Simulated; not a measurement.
System: C (R-3m, No. 166, 4 atoms in the cell; start mp-2516584; another form than the element's usual one). Method: r²SCAN0 (PAW).

Settings: plane-wave cutoff 520 eV, 12×12×12 k mesh, Fermi–Dirac smearing 0.01 eV, scalar-relativistic PAW data made under PBE.

The crystal is a stack of flat, graphite-like carbon sheets. The cell is the one relaxed with PBEsol, which lacks long-range dispersion, so the sheets lie further apart than in real graphite and the splittings between their levels are affected. Conventional cell: a = 2.4586 Å, b = 2.4586 Å, c = 23.3071 Å, α = 90.00°, β = 90.00°, γ = 120.00°.

```xyz
4
Lattice="1.2293 0.7097 7.7690 -1.2293 0.7097 7.7690 0.0000 -1.4195 7.7690" Properties=species:S:1:pos:R:3 pbc="T T T"
C      0.0000     0.0000    21.4782
C      0.0000     0.0000     1.8289
C      0.0000     0.0000     5.9400
C      0.0000     0.0000    17.3671
```

Problem. List the 10 lowest band energies at Γ above −25 eV (eV, relative to the valence band maximum), grouping those that round alike.

Solution. At Γ: -23.21, -23.10, -9.95, -8.91, -4.35 (×4), 4.16, 8.99.

Note: the valence band maximum is the lower edge of a gap of 0.29 eV that is doubtful, since stacked graphene sheets are usually semimetals and hybrids on a finite k mesh can open false gaps. The common zero of these levels is uncertain on that scale; their spacings don't depend on it. The run also warned that its exchange threshold was loose for the stress; cell and atoms aren't relaxed at this level (pressure -4.9 GPa).

A start named mp-… is a Materials Project structure, which need not be a measured phase.
